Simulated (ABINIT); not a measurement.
**Short convergence ladders for Ir (P6_3/mmc, 2 atoms in the cell)**

```
CELL_PARAMETERS angstrom
      2.75963     0.00000     0.00000
     -1.37982     2.38991     0.00000
      0.00000     0.00000     4.47568
ATOMIC_POSITIONS crystal
  Ir 0.66667 0.33333 0.75000
  Ir 0.33333 0.66667 0.25000
```

Base method: LDA (PW92), norm-conserving pseudopotentials (PseudoDojo nc-sr-04 LDA standard) (plane waves; ABINIT 10.0.3).

Base settings: pseudos = [Ir.upf]; ecut = 34 Ha; occopt = 7; tsmear = 0.00367493 Ha; ngkpt = 6 6 4; nshiftk = 1; shiftk = 0 0 0; potentials = PseudoDojo nc-sr-04 LDA standard; nband = 23; kptopt = 1.

Core times come from one kind of shared machine, to one figure; runs under 30 s give none.

**Zone-centre phonons against the cutoff**

In this ladder: tolvrs = default; prtwf = default; prtden = default; istwfk = *1; tolvrs1 = 1e-16; ndtset = 2; prtwf1 = 1; getwfk2 = 1; kptopt2 = 2.

The mesh stays at the base's, so the ladder's end is converged at best in this setting alone.

Frequencies are those of the unrelaxed cell, without the LO-TO term of polar crystals.

Only quantities that move along the ladder and can be compared are tabulated.

```csv
ecut,highest zone-centre frequency (cm⁻¹),core time / last (rough)
17 Ha,171.7,0.1
24 Ha,169.0,0.2
34 Ha,168.4,0.4
51 Ha,168.4,1
```

Coarsest ecut that holds the highest zone-centre frequency within 1 cm⁻¹ of the last step, with all finer ones: 24 Ha, at about 0.2 of the last step's time; the step before is off by 3.3 cm⁻¹.

**Zone-centre phonons against the mesh**

In this ladder: tolvrs = default; prtwf = default; prtden = default; istwfk = *1; tolvrs1 = 1e-16; ndtset = 2; prtwf1 = 1; getwfk2 = 1; kptopt2 = 2.

Frequencies are those of the unrelaxed cell, without the LO-TO term of polar crystals.

Only quantities that move along the ladder and can be compared are tabulated.

| ngkpt | highest zone-centre frequency (cm⁻¹) |
|---|---|
| 4 4 2 | -6.6 |
| 6 6 3 | 151.0 |
| 9 9 5 | 167.8 |
| 13 13 7 | 163.8 |

The negative value stands for an imaginary frequency. It is an artefact of the coarsest mesh, not an instability of the crystal: the finer meshes give a real frequency. The acoustic sum rule is not imposed.

Coarsest ngkpt that holds the highest zone-centre frequency within 10 cm⁻¹ of the last step, with all finer ones: 9 9 5; the step before is off by 13 cm⁻¹.

Iridium's stable form is fcc; this hcp cell is a hypothetical stacking. On the base run: the starting cell comes from a database of computed structures (which also holds hypothetical and non-ambient phases and stackings), without a prior relaxation at this level. Its lattice was rescaled by up to half a per cent. Spin polarisation is off. In the base run, with a pressure of about -21 GPa the cell is away from its equilibrium volume at this level. Without a gap this mesh is coarse (it stands for a supercell whose shortest vector is 17 Å).
